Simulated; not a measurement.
Base system: a 12-atom supercell of SiS2 (space group Ibam, No. 72; a = 6.0185 Å, b = 9.3955 Å, c = 5.5448 Å; made of chains) at its relaxed geometry.

All numbers come from DFT with PBEsol, PAW potentials and a 420 eV plane-wave cutoff, scalar-relativistic without spin-orbit coupling.

One neutral defect a cell, atoms relaxed at fixed cell.

One change was made to it. Results:

The pressure goes from zero to 0.6 GPa; the largest displacement of a host atom from its site in the perfect cell comes out as 0.42 Å.

### Question
What was done to the base?
(A) Si vacancy
(B) S vacancy
(C) S interstitial (started 2.38 Å from the nearest host atom)

### Answer
C, S interstitial (started 2.38 Å from the nearest host atom). For comparison, the pressure in the other runs: S vacancy gives -1.9 GPa; Si vacancy gives -2.1 GPa.

The cell is small, so the values are those of an ordered compound at a high defect concentration; dilute-limit values will differ. Starting moments died away, wholly or in part, for S interstitial (started 2.38 Å from the nearest host atom) and S vacancy; another magnetic solution may exist. No dispersion term is included in the PBEsol runs.
